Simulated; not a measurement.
```yaml
crystal:
  lattice:
    - [10.16436, 0.23299, -1.94852]
    - [0.13345, 5.08177, 0.09856]
    - [-0.11143, 0.10191, 5.44249]
  atoms:
    - { symbol: Hf, position: [0.13384, 0.46269, 0.69564] }
    - { symbol: Hf, position: [0.64934, 0.40678, 0.75078] }
    - { symbol: Hf, position: [0.36616, 0.53731, 0.30436] }
    - { symbol: Hf, position: [0.85066, 0.59322, 0.24922] }
    - { symbol: Hf, position: [0.36046, 0.93435, 0.79636] }
    - { symbol: Si, position: [0.89929, 0.93385, 0.79609] }
    - { symbol: Hf, position: [0.13954, 0.06565, 0.20364] }
    - { symbol: Si, position: [0.60071, 0.06615, 0.20391] }
    - { symbol: O, position: [0.03740, 0.16693, 0.82636] }
    - { symbol: O, position: [0.53245, 0.13665, 0.89382] }
    - { symbol: O, position: [0.46260, 0.83307, 0.17364] }
    - { symbol: O, position: [0.96755, 0.86335, 0.10618] }
    - { symbol: O, position: [0.47115, 0.64862, 0.66575] }
    - { symbol: O, position: [0.96280, 0.72552, 0.61229] }
    - { symbol: O, position: [0.02885, 0.35138, 0.33425] }
    - { symbol: O, position: [0.53720, 0.27448, 0.38771] }
    - { symbol: O, position: [0.22452, 0.74078, 0.96871] }
    - { symbol: O, position: [0.77706, 0.70075, 0.86356] }
    - { symbol: O, position: [0.27548, 0.25922, 0.03129] }
    - { symbol: O, position: [0.72294, 0.29925, 0.13644] }
    - { symbol: O, position: [0.27538, 0.24341, 0.53272] }
    - { symbol: O, position: [0.79384, 0.17625, 0.66989] }
    - { symbol: O, position: [0.22462, 0.75659, 0.46728] }
    - { symbol: O, position: [0.70616, 0.82375, 0.33011] }
```

The numbers are results of PBE (plane waves to 420 eV, PAW), not measurements. No spin–orbit coupling; PBE gaps are too small against experiment. Its k-point mesh 2×4×4, Fermi–Dirac width 0.01 eV.

Give the composition and order of this alloy cell, and its volume, bond lengths and gap.

A 24-atom cell of (Hf,Si)O2 started in the monoclinic (baddeleyite) structure, site fractions Hf 0.750, Si 0.250, short-range order +0.05 among the nearest mixed sites of the first mixed sublattice (0 is random, a negative value favours unlike neighbours), space group P-1 at the end, its cell sheared by up to 3° against the end member's.
The volume per atom comes out as 11.65 Å³ and the Hf–O bonds (within 1.22 times the sum of covalent radii) is 2.148 Å on average, from 1.990 to 2.374 (40). The O–Si bonds (within 1.22 times the sum of covalent radii) is 1.754 Å on average, from 1.639 to 1.882 (10) and the check of the structure type comes out as not passed: over a tenth of the atoms count other neighbours than the ideal type within 1.2 times their shortest bond (scaled by covalent radii), so no mixing enthalpy is given. The PBE gap over the mesh and listed points off it is 3.93 eV.
